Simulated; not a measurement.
Take a 12-atom supercell of Pb in the fcc (Cu type) structure (space group Fm-3m, No. 225) at its relaxed geometry as the base.

```yaml
crystal:
  lattice:
    - [0.00000, 4.99091, 4.99091]
    - [4.99091, -4.99091, 4.99091]
    - [4.99091, 4.99091, 0.00000]
  atoms:
    - { symbol: Pb, position: [0.00000, 0.00000, 0.00000] }
    - { symbol: Pb, position: [0.00000, 0.00000, 0.50000] }
    - { symbol: Pb, position: [0.16667, 0.33333, 0.16667] }
    - { symbol: Pb, position: [0.16667, 0.33333, 0.66667] }
    - { symbol: Pb, position: [0.33333, 0.66667, 0.33333] }
    - { symbol: Pb, position: [0.33333, 0.66667, 0.83333] }
    - { symbol: Pb, position: [0.50000, 0.00000, 0.00000] }
    - { symbol: Pb, position: [0.50000, 0.00000, 0.50000] }
    - { symbol: Pb, position: [0.66667, 0.33333, 0.16667] }
    - { symbol: Pb, position: [0.66667, 0.33333, 0.66667] }
    - { symbol: Pb, position: [0.83333, 0.66667, 0.33333] }
    - { symbol: Pb, position: [0.83333, 0.66667, 0.83333] }
```

Method: r2SCAN, PAW, cutoff 500 eV, no spin-orbit coupling.

Before the change:

The pressure comes out as 0.1 GPa.

It is then changed as follows: a neutral Ge on a Pb site, atoms relaxed at fixed cell, starting from a slightly rattled geometry.

Tabulated Pauling electronegativity and covalent radius: Pb 2.33, 1.46 Å; Ge 2.01, 1.20 Å.

### Question
How does this affect the pressure?

### Answer
The pressure drops by 0.7 GPa, from 0.1 GPa to -0.6 GPa.

### Question
What does the calculation give for the largest displacement of a host atom from its site in the perfect cell after the change?

### Answer
The largest displacement of a host atom from its site in the perfect cell comes out as 0.43 Å.

### Question
Estimate the effect on the shift of the substituted atom off its lattice site.

### Answer
The shift of the substituted atom off its lattice site amounts to 0.45 Å.

In so small a cell the defect repeats every few ångströms: this is an ordered compound, not a dilute defect. The final runs are not spin-polarised. The defect cell is not spin-polarised.
